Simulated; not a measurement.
H2O on the (10-10) surface of alpha quartz (every outer O closed by H; a constructed slab, bottom: O), one in a cell of 28 Å², energies for each. Energies are against H2O(g), without zero-point or thermal terms; each row is named by its start.

Host crystal: alpha quartz, with a band gap (PBE, scalar-relativistic without spin-orbit coupling).

The numbers are results of PBE with D3(BJ) dispersion (plane waves to 420 eV, PAW), not measurements.

Slab: 30 atoms, 12.2 Å thick at the start with caps and adatoms under the adsorbate (thin: gaps and levels are the slab's own); k 4x4x1, smearing 0.01 eV, dipole-corrected; 13 atoms held, the rest relaxed; each run with such symmetry as its start has; no spin, no spin-orbit, no U.

A negative adsorption energy means that the adsorbate is more stable on the surface than in its reference. Starts that drift may end in the same place. Heights count from the host atoms within 0.3 Å of the top one.

```tsv
starting site	E_ads (eV)	height (Å)	nearest host atom (Å)	bonded to	change of the vacuum step (eV)	lateral drift (Å)
top H	-0.70	0.82	H 1.73	none within bonding distance	0.06	1.8
over H at depth 0.9 Å	-0.65	1.05	H 1.62	none within bonding distance	1.00	0.4
over O at depth 0.9 Å	-0.47	1.33	H 1.81	none within bonding distance	-0.05	1.0
```
